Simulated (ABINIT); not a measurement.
**σxx against uniaxial strain in rock-salt CaO (space group 225): C11 (ABINIT, PBEsol)**

```yaml
crystal:
  lattice:
    - [0.00000, 2.38155, 2.38155]
    - [2.34583, 0.00000, 2.38155]
    - [2.34583, 2.38155, 0.00000]
  atoms:
    - { symbol: Ca, position: [0.00000, 0.00000, 0.00000] }
    - { symbol: O, position: [0.50000, 0.50000, 0.50000] }
```

Level of theory: PBEsol, norm-conserving pseudopotentials (PseudoDojo nc-sr-04 PBEsol standard) (plane waves; ABINIT 10.0.3). Settings: pseudos = [Ca.upf, O.upf]; ecut = 55 Ha; ixc = -116133; occopt = 3; tsmear = 0.01 eV; ngkpt = 14 14 14; nshiftk = 1; shiftk = 0 0 0; potentials = PseudoDojo nc-sr-04 PBEsol standard; nband = 13; kptopt = 1; nstep = 50; tolvrs = 1e-11. The cell above is the first row's. The rows stretch one cube axis (x) by the strain ε and hold the other two. Stress is positive in tension. In all rows fractional positions and the k mesh are held.

```
ε (%)  σxx (GPa)
-----  ---------
-1.5       -3.78
-1.0       -2.44
-0.5       -1.18
0.0         0.00
0.5         1.11
1.0         2.15
1.5         3.12
2.0            ?
```

### Question
Fit σxx against ε with a parabola, and predict the withheld value at ε = 2.0.

### Answer
Least squares gives σxx = 0.001 + 2.2979·ε - 0.1471·ε². Residuals (row less fit): -0.003, 0.004, 0.005, -0.001, -0.003, -0.002, 0.003; standard error 0.004 (degrees of freedom: 4). The slope at ε = 0, 2.2979 GPa per cent, gives C11 ≈ 100 × 2.2979 = 230 GPa, for the static lattice. At the withheld row, σxx = 0.001 + 2.2979 × 2.0 - 0.1471 × 2.0² = 4.008 GPa. The calculation gives 4.02 GPa, 0.012 GPa above the prediction (0.2 % of the range of σxx in the table). The row lies outside the fitted rows, so this is an extrapolation. From the scatter of the fitted rows alone, a prediction at this place has a standard error of 0.008 GPa, so the miss is 1.5 times that.

Carrying the step between the two nearest rows on in a straight line would have given 4.09, off by 0.07; series whose last step already gives the withheld value aren't shown. The reference cell has the volume at which an earlier scan in this program and functional put its minimum by a fit. The runs keep the symmetry of the cell, so they don't test it for distortions. The unstrained cell stands at a pressure of 0.00 GPa, and the constants belong to that pressure. By symmetry this strain leaves no force on the atoms; the largest in the rows is 0.000 eV/Å. Cutoffs and mesh are single choices, not tested for convergence of this quantity. Series with a scatter that would blur these digits, or in which a gap closes, are not shown. Strain series were run only where this level's volume lies within 10 % of a first guess from the measured size.
